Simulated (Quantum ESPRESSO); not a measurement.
How far to go with the k-point mesh: BN (R3m, 2 atoms in the cell)

```yaml
crystal:
  lattice:
    - [0.00000, 1.79846, 1.79846]
    - [1.79846, 0.00000, 1.79846]
    - [1.79846, 1.79846, 0.00000]
  atoms:
    - { symbol: B, position: [0.00803, 0.00803, 0.00803] }
    - { symbol: N, position: [0.25000, 0.25000, 0.25000] }
```

Level of theory: PBE, SSSP 1.1.2 efficiency (PBE) pseudopotentials (plane waves; Quantum ESPRESSO 7.5).

Base settings: ecutwfc = 45 Ry; ecutrho = 360 Ry; occupations = smearing; smearing = fermi-dirac; degauss = 0.00147 Ry; potentials = {B: b_pbe_v1.4.uspp.F.UPF, N: N.pbe-n-radius_5.UPF}; K_POINTS = automatic 12 12 12 0 0 0; conv_thr = 1e-09 Ry; mixing_beta = 0.7.

The second cell is the first with its lattice scaled by 0.98.

Only quantities that move along the ladder and can be compared are tabulated.

The count of work is k-points × plane waves × bands × iterations; it is no time. Core times come from one kind of shared machine, to one figure; runs under 30 s give none.

The starting cell has typed, rounded lattice constants, without a prior relaxation at this level. Its lattice was rescaled by up to half a per cent. One atom was moved a little off its site on purpose. In the base run, with a pressure of about 9 GPa the cell is away from its equilibrium volume at this level. In the base run, forces exceed 1 eV/Å.

```csv
K_POINTS,free energy less the last step's (meV/atom),energy of the compressed cell less the first (meV/atom),pressure (GPa),largest difference of a force vector from the last step's (eV/Å),count of work / last,core time / last (rough)
automatic 3 3 3 0 0 0,187.93,54.40,12.15,0.045,0.0017,–
automatic 4 4 4 0 0 0,37.46,47.96,9.36,0.013,0.0036,–
automatic 5 5 5 0 0 0,8.36,46.73,8.82,0.004,0.0052,–
automatic 6 6 6 0 0 0,2.01,46.44,8.70,0.001,0.0088,–
automatic 7 7 7 0 0 0,0.51,46.38,8.67,0.000,0.012,–
automatic 8 8 8 0 0 0,0.14,46.35,8.66,0.000,0.018,–
automatic 9 9 9 0 0 0,0.03,46.36,8.66,0.000,0.023,–
automatic 10 10 10 0 0 0,0.01,46.36,8.66,0.000,0.032,–
automatic 11 11 11 0 0 0,0.00,46.36,8.66,0.000,0.041,–
automatic 12 12 12 0 0 0,0.00,46.35,8.66,0.000,0.053,–
automatic 13 13 13 0 0 0,0.00,46.35,8.66,0.000,0.064,–
automatic 15 15 15 0 0 0,0.00,46.35,8.66,0.000,0.096,–
automatic 16 16 16 0 0 0,0.00,46.35,8.66,0.000,0.12,–
automatic 18 18 18 0 0 0,0.00,46.35,8.66,0.000,0.16,–
automatic 20 20 20 0 0 0,0.00,46.35,8.66,0.000,0.22,0.2
automatic 22 22 22 0 0 0,0.00,46.35,8.66,0.000,0.29,0.2
automatic 25 25 25 0 0 0,0.00,46.35,8.66,0.000,0.41,0.3
automatic 28 28 28 0 0 0,0.00,46.35,8.66,0.000,0.57,0.3
automatic 31 31 31 0 0 0,0.00,46.35,8.66,0.000,0.76,0.5
automatic 34 34 34 0 0 0,0.00,46.35,8.66,0.000,1.0,1
```

Coarsest K_POINTS that holds the pressure within 0.1 GPa of the last step, with all finer ones: automatic 6 6 6 0 0 0, at 0.0088 of the last step's count of work; the step before is off by 0.16 GPa.

Coarsest K_POINTS that holds the energy of the compressed cell less the first within 1 meV/atom of the last step, with all finer ones: automatic 5 5 5 0 0 0, at 0.0052 of the last step's count of work; the step before is off by 1.6 meV/atom.

Coarsest K_POINTS that holds the free energy within 1 meV/atom of the last step, with all finer ones: automatic 7 7 7 0 0 0, at 0.012 of the last step's count of work; the step before is off by 2.0 meV/atom.

The energy difference between the two cells stays within 1 meV/atom of the last step's from automatic 5 5 5 0 0 0 on, the total only from automatic 7 7 7 0 0 0 on: much of the error is common to both cells and cancels.
